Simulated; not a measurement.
# Effect of uniaxial stress, 5 GPa tension along z on Li2O

The reference is Li₂O in the anti-fluorite structure (space group Fm-3m, No. 225; a = 4.6261 Å). Axes: x, y, z lie along the cube axes.

The change: uniaxial stress, 5 GPa tension along z; all other stress components relax to zero.

Method: PBE (PAW, no spin-orbit coupling). Γ-centred 12×12×12 mesh, Fermi–Dirac width 0.05 eV.

The volume per atom increases by 0.18 Å³, from 8.25 Å³ to 8.43 Å³ and the space group goes from Fm-3m (No. 225) to I4/mmm (No. 139). The shortest interatomic distance goes up by 0.015 Å (2.003 Å → 2.018 Å) and the energy increases by 3.3 meV/atom. The band gap shrinks by 0.098 eV, from 4.98 eV to 4.89 eV and the gap character amounts to indirect, Γ → X. The electron mass is still 0.85 mₑ along k, 0.44 mₑ across (at X) and the valence-band top at Γ (three highest levels, from the VBM) changes from 0.00, 0.00, 0.00 eV to 0.00, 0.00, -0.08 eV. The valley order (the lowest conduction-band minima on the path, energy above the VBM, named in the base's zone) goes from X along ⟨100⟩ 4.98 eV; Γ 5.23 eV to X along [100] 4.89 eV; X along [001] 4.97 eV; Γ 5.05 eV and the strain response (xx, yy, zz) amounts to (−0.18, −0.18, +2.56) %. The secant Young's modulus along z is 190 GPa and the mean lateral Poisson ratio comes out as 0.07.

Final structure:

```xyz
3
Lattice="0.0000 2.3090 2.3723 2.3090 0.0000 2.3723 2.3090 2.3090 0.0000" Properties=species:S:1:pos:R:3 pbc="T T T"
O      0.0000     0.0000     0.0000
Li     1.1545     1.1545     1.1862
Li     3.4635     3.4635     3.5585
```

Masses are band curvatures over ±0.01 Å⁻¹ around the edge. Along k means along the line from Γ to the band edge. Beyond what the load breaks, stability against distortions was not tested. Labels are those of the standard path for the cell's own space group.
